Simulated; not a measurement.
A structure of Au-slab on CaF2(111)-slab (a run towards one local minimum of the spacing) (the planes next to the gap being F below and Au above; layers strained to one cell) off equilibrium:

```yaml
crystal:
  lattice:
    - [7.52670, 0.00000, 0.00000]
    - [-3.76335, 6.51832, 0.00000]
    - [0.00000, 0.00000, 35.18200]
  atoms:
    - { symbol: F, position: [0.00000, 0.00000, 0.25581] }
    - { symbol: F, position: [0.00000, 0.50000, 0.25581] }
    - { symbol: F, position: [0.50000, 0.00000, 0.25581] }
    - { symbol: F, position: [0.50000, 0.50000, 0.25581] }
    - { symbol: Ca, position: [0.16667, 0.33333, 0.27821] }
    - { symbol: Ca, position: [0.16667, 0.83333, 0.27821] }
    - { symbol: Ca, position: [0.66667, 0.33333, 0.27821] }
    - { symbol: Ca, position: [0.66667, 0.83333, 0.27821] }
    - { symbol: F, position: [0.33333, 0.16667, 0.30061] }
    - { symbol: F, position: [0.33333, 0.66667, 0.30061] }
    - { symbol: F, position: [0.83333, 0.16667, 0.30061] }
    - { symbol: F, position: [0.83333, 0.66667, 0.30061] }
    - { symbol: F, position: [0.16667, 0.33333, 0.34541] }
    - { symbol: F, position: [0.16667, 0.83333, 0.34541] }
    - { symbol: F, position: [0.66667, 0.33333, 0.34541] }
    - { symbol: F, position: [0.66667, 0.83333, 0.34541] }
    - { symbol: Ca, position: [0.33333, 0.16667, 0.36781] }
    - { symbol: Ca, position: [0.33333, 0.66667, 0.36781] }
    - { symbol: Ca, position: [0.83333, 0.16667, 0.36781] }
    - { symbol: Ca, position: [0.83333, 0.66667, 0.36781] }
    - { symbol: F, position: [0.00000, 0.00000, 0.39021] }
    - { symbol: F, position: [0.00000, 0.50000, 0.39021] }
    - { symbol: F, position: [0.50000, 0.00000, 0.39021] }
    - { symbol: F, position: [0.50000, 0.50000, 0.39021] }
    - { symbol: F, position: [0.33333, 0.16667, 0.43501] }
    - { symbol: F, position: [0.33333, 0.66667, 0.43501] }
    - { symbol: F, position: [0.83333, 0.16667, 0.43501] }
    - { symbol: F, position: [0.83333, 0.66667, 0.43501] }
    - { symbol: Ca, position: [0.00000, 0.00000, 0.45741] }
    - { symbol: Ca, position: [0.00000, 0.50000, 0.45741] }
    - { symbol: Ca, position: [0.50000, 0.00000, 0.45741] }
    - { symbol: Ca, position: [0.50000, 0.50000, 0.45741] }
    - { symbol: F, position: [0.16667, 0.33333, 0.47981] }
    - { symbol: F, position: [0.16667, 0.83333, 0.47981] }
    - { symbol: F, position: [0.66667, 0.33333, 0.47981] }
    - { symbol: F, position: [0.66667, 0.83333, 0.47981] }
    - { symbol: Au, position: [0.00000, 0.00000, 0.54235] }
    - { symbol: Au, position: [0.14286, 0.42857, 0.54235] }
    - { symbol: Au, position: [0.28571, 0.85714, 0.54235] }
    - { symbol: Au, position: [0.42857, 0.28571, 0.54235] }
    - { symbol: Au, position: [0.57143, 0.71429, 0.54235] }
    - { symbol: Au, position: [0.71429, 0.14286, 0.54235] }
    - { symbol: Au, position: [0.85714, 0.57143, 0.54235] }
    - { symbol: Au, position: [0.80952, 0.76191, 0.60963] }
    - { symbol: Au, position: [0.95238, 0.19048, 0.60963] }
    - { symbol: Au, position: [0.09524, 0.61905, 0.60963] }
    - { symbol: Au, position: [0.23809, 0.04762, 0.60963] }
    - { symbol: Au, position: [0.38095, 0.47619, 0.60963] }
    - { symbol: Au, position: [0.52381, 0.90476, 0.60963] }
    - { symbol: Au, position: [0.66667, 0.33333, 0.60963] }
    - { symbol: Au, position: [0.76191, 0.95238, 0.67691] }
    - { symbol: Au, position: [0.90476, 0.38095, 0.67691] }
    - { symbol: Au, position: [0.04762, 0.80952, 0.67691] }
    - { symbol: Au, position: [0.19048, 0.23810, 0.67691] }
    - { symbol: Au, position: [0.33333, 0.66667, 0.67691] }
    - { symbol: Au, position: [0.47619, 0.09524, 0.67691] }
    - { symbol: Au, position: [0.61905, 0.52381, 0.67691] }
    - { symbol: Au, position: [0.00000, 0.00000, 0.74419] }
    - { symbol: Au, position: [0.14286, 0.42857, 0.74419] }
    - { symbol: Au, position: [0.28571, 0.85714, 0.74419] }
    - { symbol: Au, position: [0.42857, 0.28571, 0.74419] }
    - { symbol: Au, position: [0.57143, 0.71429, 0.74419] }
    - { symbol: Au, position: [0.71429, 0.14286, 0.74419] }
    - { symbol: Au, position: [0.85714, 0.57143, 0.74419] }
```

Computed with PBE+D3(BJ) (plane waves to 420 eV, PAW). Scalar-relativistic, without spin–orbit coupling. Its k-point mesh 5×5×1, Fermi–Dirac width 0.05 eV. A dipole correction is on.

Question: What forces act on the atoms (eV/Å, in the order given)?

Answer: 
```
atom      Fx      Fy      Fz
----  ------  ------  ------
F1     0.000   0.000  -0.389
F2     0.000   0.000  -0.389
F3     0.000   0.000  -0.389
F4     0.000   0.000  -0.389
Ca5    0.000   0.000   0.029
Ca6    0.000   0.000   0.029
Ca7    0.000   0.000   0.029
Ca8    0.000   0.000   0.029
F9     0.000   0.000   0.173
F10    0.000   0.000   0.173
F11    0.000   0.000   0.173
F12    0.000   0.000   0.173
F13    0.000   0.002  -0.156
F14    0.001  -0.001  -0.156
F15    0.000   0.000  -0.157
F16   -0.001  -0.001  -0.156
Ca17  -0.002  -0.001   0.027
Ca18   0.000   0.000   0.018
Ca19   0.002  -0.001   0.027
Ca20   0.000   0.002   0.027
F21    0.000   0.000   0.120
F22    0.003   0.002   0.142
F23    0.000  -0.004   0.142
F24   -0.003   0.001   0.142
F25   -0.015  -0.001  -0.147
F26    0.000   0.000  -0.122
F27    0.008  -0.013  -0.147
F28    0.007   0.013  -0.147
Ca29   0.000   0.000  -0.150
Ca30  -0.075  -0.041  -0.029
Ca31   0.002   0.086  -0.029
Ca32   0.073  -0.044  -0.029
F33    0.080  -0.036  -1.179
F34   -0.071  -0.052  -1.179
F35    0.000   0.000  -0.872
F36   -0.009   0.087  -1.179
Au37   0.000   0.000   0.462
Au38  -0.261   0.215   0.698
Au39   0.316   0.118   0.698
Au40  -0.114  -0.119   0.213
Au41  -0.056  -0.333   0.698
Au42   0.160  -0.039   0.213
Au43  -0.046   0.158   0.213
Au44  -0.011  -0.019   0.225
Au45  -0.011   0.019   0.225
Au46   0.023  -0.055   0.116
Au47   0.022   0.000   0.225
Au48   0.036   0.048   0.116
Au49  -0.059   0.007   0.116
Au50   0.000   0.000   0.268
Au51  -0.026  -0.006  -0.249
Au52  -0.006   0.011  -0.211
Au53   0.018  -0.020  -0.249
Au54   0.008   0.026  -0.249
Au55   0.000   0.000  -0.203
Au56   0.012   0.000  -0.211
Au57  -0.006  -0.010  -0.211
Au58   0.000   0.000   0.397
Au59   0.007  -0.003   0.448
Au60  -0.006  -0.004   0.448
Au61   0.000  -0.008   0.433
Au62  -0.001   0.007   0.448
Au63   0.007   0.004   0.433
Au64  -0.007   0.004   0.433
```
